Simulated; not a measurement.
## A self-consistent single point of the (001) slab of LiCl (cut from a parent of space group no. 225; 8 atoms in the cell) with the program

Level of theory: PBE (plane waves, PAW).

This input was run:

Input:
```yaml
# LiCl
crystal:
  lattice:
    - [3.530030, 0.000000, 0.000000]
    - [-3.530030, 3.530030, 0.000000]
    - [0.000000, 0.000000, 23.626400]
  atoms:
    - { symbol: Cl, position: [0.000000, 0.500000, 0.446200] }
    - { symbol: Cl, position: [0.000000, 0.000000, 0.338604] }
    - { symbol: Cl, position: [0.000000, 0.500000, 0.661396] }
    - { symbol: Cl, position: [0.000000, 0.000000, 0.553800] }
    - { symbol: Li, position: [0.000000, 0.000000, 0.446200] }
    - { symbol: Li, position: [0.000000, 0.500000, 0.338604] }
    - { symbol: Li, position: [0.000000, 0.000000, 0.661396] }
    - { symbol: Li, position: [0.000000, 0.500000, 0.553800] }
basis:
  ecutwfc: 30.9 Ry
kpoints:
  mp_grid:
    grid: [7, 7, 1]
hamiltonian:
  xc: pbe
  pseudopotentials:
    kind: paw
efield:
  axis: 3
  dipole_correction: true
scf:
  occupations:
    method: cold
    width: 0.0147 Ry
output:
  forces: true
  eigenvalues: true
```

The program printed (abridged):

```
WARN dft: RAYON_NUM_THREADS=1 ignored (pool sized by the plan → 1); use --threads N
Pseudopotentials: kind: paw
Pseudopotential: Cl, paw, valence charge 7
Pseudopotential: Li, paw, valence charge 3
Crystal: 8 atoms, lattice volume = 294.411 Å³
Basis set: ecut = 420.4159175005146 eV, 5755 PW (Γ), exchange–correlation on 48×72×320 points (8 copies of the dense FFT grid, shifted against one another)
Bands: 28, of which v1, the nominal top of the filled ones, is band 20 counted from 1 (19 counted from 0)
Symmetry: 8 space group operations
k-points: 10 of 49
Initial density: superposition of atomic densities (neutral atoms: chi_scale 0, normalization atom), corrected by the library's trained network
Initial wavefunctions: pseudopotential atomic-orbital guess
Eigensolver: davidson
Functional: x = pbe(κ = 0.804, μ = 0.2195149727645171), c = pbe(β = 0.06672455060314922)
SCF iter   1: F=—  HF=-5151.066662 eV  |F-HF|=—  |Δ(HF+E_count)|=         —  Δρ=4.70e-4  dr2=9.84e-4  ethr=1.77e-3  p=0.000 e·Å  D=3.09e-14 V/Å  ΔV_dip=-0.00 eV  dr2_dipole=7.36e-9  V_vac-E_F(+/−)=3.67/3.67 eV  ⟨swp⟩=10.0  Hψ=1675  notcnv=0
all-band conjugate gradients solve this SCF's bands
efield: sawtooth ramp at fractional position 0.9500 (placed from the atoms, in the widest stretch of the axis that holds none …
preconditioner: auto → Resta (q_TF=auto, 1.956 Å⁻¹)
SCF iter   2: F=—  HF=-5151.065614 eV  |F-HF|=—  |Δ(HF+E_count)|=   1.05e-3  S|Δr|=    0.00e0  Δρ=2.52e-4  dr2=2.78e-4  ethr=2.46e-6  p=-0.000 e·Å  D=-2.74e-5 V/Å  ΔV_dip=0.00 eV  dr2_dipole=3.73e-9  V_vac-E_F(+/−)=3.63/3.63 eV  ⟨swp⟩=2.6  Hψ=609  notcnv=0
SCF iter   3: F=—  HF=-5151.065563 eV  |F-HF|=—  |Δ(HF+E_count)|=   5.13e-5  S|Δr|=    0.00e0  Δρ=1.03e-4  dr2=4.55e-5  ethr=6.96e-7  p=-0.000 e·Å  D=-3.66e-6 V/Å  ΔV_dip=0.00 eV  dr2_dipole=3.88e-11  V_vac-E_F(+/−)=3.61/3.61 eV  ⟨swp⟩=2.2  Hψ=371  notcnv=0
SCF iter   4: F=—  HF=-5151.065438 eV  |F-HF|=—  |Δ(HF+E_count)|=   1.25e-4  S|Δr|=    0.00e0  Δρ=2.11e-5  dr2=1.77e-6  ethr=1.14e-7  p=0.000 e·Å  D=4.57e-7 V/Å  ΔV_dip=-0.00 eV  dr2_dipole=9.18e-16  V_vac-E_F(+/−)=3.59/3.59 eV  ⟨swp⟩=2.0  Hψ=421  notcnv=0
SCF iter   5: F=—  HF=-5151.065438 eV  |F-HF|=—  |Δ(HF+E_count)|=   2.94e-7  S|Δr|=    0.00e0  Δρ=8.46e-6  dr2=1.88e-7  ethr=4.43e-9  p=0.000 e·Å  D=2.07e-6 V/Å  ΔV_dip=-0.00 eV  dr2_dipole=2.54e-11  V_vac-E_F(+/−)=3.59/3.59 eV  ⟨swp⟩=2.0  Hψ=391  [...]
SCF iter   6: F=-5151.065438 eV  HF=-5151.065438 eV  |F-HF|=1.13e-9  |Δ(HF+E_count)|=   1.43e-7  S|Δr|=    0.00e0  Δρ=1.30e-6  dr2=8.26e-9  ethr=2.50e-10  p=-0.000 e·Å  D=-4.42e-7 V/Å  ΔV_dip=0.00 eV  dr2_dipole=1.59e-12  V_vac-E_F(+/−)=3.59/3.59 eV [...]
SCF 1 converged in 6 iterations: F = -5151.065438 eV  dr2 = 8.26e-9
SCF converged after 6 iterations
Stability not checked (fill_not_monotonic)
Free energy (F): -5151.065438 eV
Harris-Foulkes:  -5151.065438 eV  (|F-HF|=1.13e-9)
Internal energy: -5151.065438 eV  (E = F + TS)
E sigma→0 (E₀):  -5151.065438 eV
Fermi energy:    0.191732 eV
Step filling:    the computed levels leave a gap of 5.5539 eV = 27.8 smearing widths
Dipole field:    D = 0.000001 V/Å  (p = 0.000002 e·Å, saw-weighted, corrected)
Work function:   Φ+ = 3.5859 eV   Φ− = 3.5859 eV
Levels:          The Fermi level and band energies are counted from a zero that moves with the ramp; work functions are not
--- Per-component energies (eV) ---
  E_band       = -590.571538
  E_kinetic    = 736.499873
  E_local      = -16593.288238  (includes V_loc(G=0)·N_el)
  E_nonlocal   = -18.765542
  E_hartree    = 7936.136052
  E_xc         = -475.100361
  E_vxc        = -548.257706  (∫ρ·V_xc dr)
  E_paw        = -2721.796965  (= ΣΔE_a)
  E_vpaw       = -39.026259  (= ΣTr[D̂ρ^β])
  E_aug_tail   = 0.000444  (compensation charges beyond the density's cutoff)
  E_efield     = 0.000000  (sawtooth field / dipole correction)
  E_vefield    = 0.000000  (∫n·V_field dr)
  E_ewald      = 5985.249299
  E_smearing   = 0.000000  (= −TS)
  E_closure    = -0.000000  (closes the sum)
  Σ components = -5151.065438   (vs F -5151.065438, Δ=0.00e0)
--- Forces (eV/Å), atoms counted from 1 ---
  atom   1  Cl     0.00000000     0.00000000    -0.01290541
  atom   2  Cl     0.00000000     0.00000000    -0.40689538
  atom   3  Cl     0.00000000     0.00000000     0.40688824
  atom   4  Cl     0.00000000     0.00000000     0.01290921
  atom   5  Li     0.00000000     0.00000000    -0.02300475
  atom   6  Li     0.00000000     0.00000000     0.26378193
  atom   7  Li     0.00000000     0.00000000    -0.26378405
  atom   8  Li     0.00000000     0.00000000     0.02300670
  max |Σ_I F_I| component: 3.51e-6 eV/Å
--- Band table (eV; the first three rows and the last of 10) ---
  k-point 0: bands = ["-46.4188", "-46.4188", "-46.0172", "-46.0148", "-16.1826", "-15.9462", "-15.6524", "-15.4272", "-5.5040", "-4.6600", "-3.7202", "-3.7202", "-3.6700", "-3.4482", "-3.4482", "-3.0865", "-3.0865", "-2.9054", "-2.7771", "-2.7771", [...]
  k-point 1: bands = ["-46.4185", "-46.4185", "-46.0168", "-46.0147", "-16.1119", "-15.8916", "-15.6220", "-15.4205", "-5.3968", "-4.7232", "-4.1012", "-3.9996", "-3.6221", "-3.5197", "-3.4734", "-3.3679", "-3.0366", "-3.0346", "-2.8161", "-2.7545", [...]
  k-point 2: bands = ["-46.4180", "-46.4180", "-46.0159", "-46.0144", "-15.9260", "-15.7564", "-15.5599", "-15.4280", "-5.2774", "-5.0929", "-4.6473", "-4.6028", "-4.1550", "-3.6647", "-3.3626", "-3.1667", "-3.0510", "-3.0073", "-2.9231", "-2.7314", [...]
  k-point 9: bands = ["-46.4163", "-46.4163", "-46.0135", "-46.0134", "-15.3615", "-15.3367", "-15.2730", "-15.2704", "-5.6123", "-5.5535", "-5.2188", "-5.2144", "-4.7321", "-4.6464", "-4.1990", "-4.1147", "-3.8030", "-3.7204", "-3.4359", "-3.4207", [...]
```

The run converged in 6 iterations.

The starting cell comes from a database of computed structures (which also holds hypothetical and non-ambient phases and stackings), without a prior relaxation at this level. The slab is cut from that crystal, and its faces are unrelaxed. Its lattice was rescaled in the plane by a random factor within 2.5 % of one. Spin polarisation is off, though cut faces can carry moments; a gap of a slab can lie between surface states.
